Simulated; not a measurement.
CdGa2Se4: response to strain

The reference is CdGa2Se4 (space group I-4, No. 82; a = 5.726 Å, c = 10.781 Å).

Strains are applied to the cell and any free atomic positions relax.

Level of theory: PBEsol/PAW, no spin-orbit coupling.

Notes on the quantities. energy relative to the base: free energy F.

```tsv
variant	band gap	energy relative to the base	largest internal atomic displacement	electron mass	shortest interatomic distance
base	1.37 eV	0 meV/atom	–	0.18 mₑ along c, 0.11 mₑ across (at Γ)	2.422 Å
isotropic strain −3.00 %	1.44 eV	+27 meV/atom	0.091 Å	0.24 mₑ along c, 0.11 mₑ across (at Γ)	2.384 Å
isotropic strain −2.25 %	1.43 eV	+14 meV/atom	0.070 Å	0.22 mₑ along c, 0.11 mₑ across (at Γ)	2.394 Å
isotropic strain −1.50 %	1.41 eV	+6.2 meV/atom	0.048 Å	0.20 mₑ along c, 0.11 mₑ across (at Γ)	2.403 Å
isotropic strain −0.75 %	1.39 eV	+1.5 meV/atom	0.024 Å	0.19 mₑ along c, 0.11 mₑ across (at Γ)	2.412 Å
```

Masses are band curvatures over ±0.01 Å⁻¹ around the edge. No phonon test of stability was made.
